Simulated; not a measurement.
A calculation on ZrAl3 (I4/mmm, No. 139) returned lattice constant a 4.042 Å, lattice parameter c 17.433 Å.

Question: Which level of theory produced these numbers?
(A) PBE-D4
(B) PBE0
(C) HSE06
(D) RPBE

Answer: D, RPBE

The others give: PBE0 3.995 Å, 17.249 Å; PBE-D4 3.982 Å, 17.153 Å; HSE06 3.998 Å, 17.254 Å.

Unless a cell is named, each level is at its own relaxed cell (HSE06 17.24, PBE-D4 17.00, PBE0 17.20, RPBE 17.80 Å³/atom).

The program's density-functional and Hartree–Fock values are scalar-relativistic unless marked +SOC, with PAW data made under PBE.
